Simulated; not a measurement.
Here is the system:

End structure of the (110) surface of C54 TiSi2 in its 1x1 cell (cut with top plane 2 Ti, bottom plane 2 Ti), outermost plane spacing 0.68 Å in the ideal cut (one of several cuts of this face), with 2 Ti a cell over the bulk's ratio:

```yaml
crystal:
  lattice:
    - [4.78268, 0.00000, 0.00000]
    - [0.00000, 8.56099, 0.00000]
    - [0.00000, 0.00000, 26.50000]
  atoms:
    - { symbol: Ti, position: [0.75661, 0.00227, 0.30754] }
    - { symbol: Ti, position: [0.25661, 0.74773, 0.30754] }
    - { symbol: Si, position: [0.00068, 0.50882, 0.33341] }
    - { symbol: Si, position: [0.50068, 0.24118, 0.33341] }
    - { symbol: Si, position: [0.75017, 0.74998, 0.35263] }
    - { symbol: Si, position: [0.25017, 0.00002, 0.35263] }
    - { symbol: Ti, position: [0.49649, 0.50085, 0.38158] }
    - { symbol: Ti, position: [0.99649, 0.24915, 0.38158] }
    - { symbol: Si, position: [0.73331, 0.99893, 0.40733] }
    - { symbol: Si, position: [0.23331, 0.75107, 0.40733] }
    - { symbol: Si, position: [0.50019, 0.24902, 0.43511] }
    - { symbol: Si, position: [0.00019, 0.50098, 0.43511] }
    - { symbol: Ti, position: [0.24206, 0.00027, 0.46072] }
    - { symbol: Ti, position: [0.74206, 0.74973, 0.46072] }
    - { symbol: Si, position: [0.48618, 0.49945, 0.48593] }
    - { symbol: Si, position: [0.98618, 0.25055, 0.48593] }
    - { symbol: Si, position: [0.24596, 0.75055, 0.51407] }
    - { symbol: Si, position: [0.74596, 0.99945, 0.51407] }
    - { symbol: Ti, position: [0.99008, 0.50027, 0.53928] }
    - { symbol: Ti, position: [0.49008, 0.24973, 0.53928] }
    - { symbol: Si, position: [0.23195, 0.00098, 0.56489] }
    - { symbol: Si, position: [0.73195, 0.74902, 0.56489] }
    - { symbol: Si, position: [0.99883, 0.25107, 0.59267] }
    - { symbol: Si, position: [0.49883, 0.49893, 0.59267] }
    - { symbol: Ti, position: [0.73565, 0.00085, 0.61842] }
    - { symbol: Ti, position: [0.23565, 0.74915, 0.61842] }
    - { symbol: Si, position: [0.98197, 0.50002, 0.64737] }
    - { symbol: Si, position: [0.48197, 0.24998, 0.64737] }
    - { symbol: Si, position: [0.73146, 0.74118, 0.66659] }
    - { symbol: Si, position: [0.23146, 0.00882, 0.66659] }
    - { symbol: Ti, position: [0.47554, 0.50227, 0.69246] }
    - { symbol: Ti, position: [0.97554, 0.24773, 0.69246] }
```

Slab: 32 atoms, Si20Ti12, 10.4 Å thick at the start (thin: gaps and levels are the slab's own); k 8x5x1, smearing 0.1 eV, dipole-corrected; single point; on the structure that PBE left under its start's symmetry; no spin, no spin-orbit, no U.

Problem. What work function of the top face does r2SCAN, at the PBE geometry give?

Solution. 3.20 eV
